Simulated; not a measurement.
Consider the following.

Host crystal: wurtzite AlN, with a band gap (PBE, scalar-relativistic without spin-orbit coupling).

End structure of SiH3 on the 1x1 (10-10) surface of wurtzite AlN (cut with top plane Al + N), one in a 2x1 cell, started at the site 'top N':

```yaml
crystal:
  lattice:
    - [6.26051, 0.00000, 0.00000]
    - [0.00000, 5.01816, 0.00000]
    - [0.00000, 0.00000, 28.50000]
  atoms:
    - { symbol: Al, position: [0.25000, 0.02241, 0.35083] }
    - { symbol: Al, position: [0.75000, 0.02241, 0.35083] }
    - { symbol: N, position: [0.25000, 0.37314, 0.34316] }
    - { symbol: N, position: [0.75000, 0.37314, 0.34316] }
    - { symbol: Al, position: [0.00000, 0.48987, 0.37024] }
    - { symbol: Al, position: [0.50000, 0.48987, 0.37024] }
    - { symbol: N, position: [0.00000, 0.87145, 0.37292] }
    - { symbol: N, position: [0.50000, 0.87145, 0.37292] }
    - { symbol: Al, position: [0.00000, 0.99850, 0.43815] }
    - { symbol: Al, position: [0.50000, 0.99850, 0.43815] }
    - { symbol: N, position: [0.00000, 0.37756, 0.43675] }
    - { symbol: N, position: [0.50000, 0.37756, 0.43675] }
    - { symbol: Al, position: [0.25000, 0.49439, 0.46754] }
    - { symbol: Al, position: [0.75000, 0.49439, 0.46754] }
    - { symbol: N, position: [0.25000, 0.87668, 0.46832] }
    - { symbol: N, position: [0.75000, 0.87668, 0.46832] }
    - { symbol: Al, position: [0.24995, 0.99647, 0.53196] }
    - { symbol: Al, position: [0.74949, 0.99521, 0.53245] }
    - { symbol: N, position: [0.24954, 0.37710, 0.53138] }
    - { symbol: N, position: [0.75111, 0.37751, 0.53170] }
    - { symbol: Al, position: [0.00190, 0.49665, 0.56289] }
    - { symbol: Al, position: [0.49899, 0.49709, 0.56202] }
    - { symbol: N, position: [0.00203, 0.87751, 0.56351] }
    - { symbol: N, position: [0.49715, 0.87732, 0.56367] }
    - { symbol: Al, position: [0.99305, 0.99268, 0.62784] }
    - { symbol: Al, position: [0.50425, 0.99288, 0.62856] }
    - { symbol: N, position: [0.00281, 0.37344, 0.62755] }
    - { symbol: N, position: [0.49993, 0.37206, 0.62544] }
    - { symbol: Al, position: [0.25585, 0.48703, 0.65927] }
    - { symbol: Al, position: [0.74844, 0.51465, 0.65080] }
    - { symbol: N, position: [0.24774, 0.87429, 0.65988] }
    - { symbol: N, position: [0.74951, 0.86969, 0.65616] }
    - { symbol: Si, position: [0.21424, 0.93979, 0.72120] }
    - { symbol: H, position: [0.42077, 0.98707, 0.74581] }
    - { symbol: H, position: [0.06340, 0.16788, 0.72904] }
    - { symbol: H, position: [0.11030, 0.69349, 0.74133] }
```

Set-up: 36 atoms, 8.9 Å thick at the start under the adsorbate (thin: gaps and levels are the slab's own); mesh 3x4x1; 0.01 eV smearing; dipole correction on; single point; no symmetry held, on the structure that PBE left; spin-polarised, ending with about 1.0 μB a cell; orders that need a larger cell were not tried, no spin-orbit, no U, no dispersion correction. The program's check for a lower electronic state was not made. At the end it is bonded to N. In PBE it is, or lies within 0.03 eV of, the lowest of the starts that converged; the order may differ at this level.

A negative adsorption energy means that the adsorbate is more stable on the surface than in its reference.

Question: Give the change of the step from the bottom to the top vacuum level, against the clean slab at the level the program with r2SCAN, at the PBE geometry and the start's symmetry.

Answer: 0.59 eV

Question: Predict the adsorption energy against SiH4(g) − ½ H2(g) at the same level from r2SCAN, at the PBE geometry and the start's symmetry.

Answer: -0.34 eV
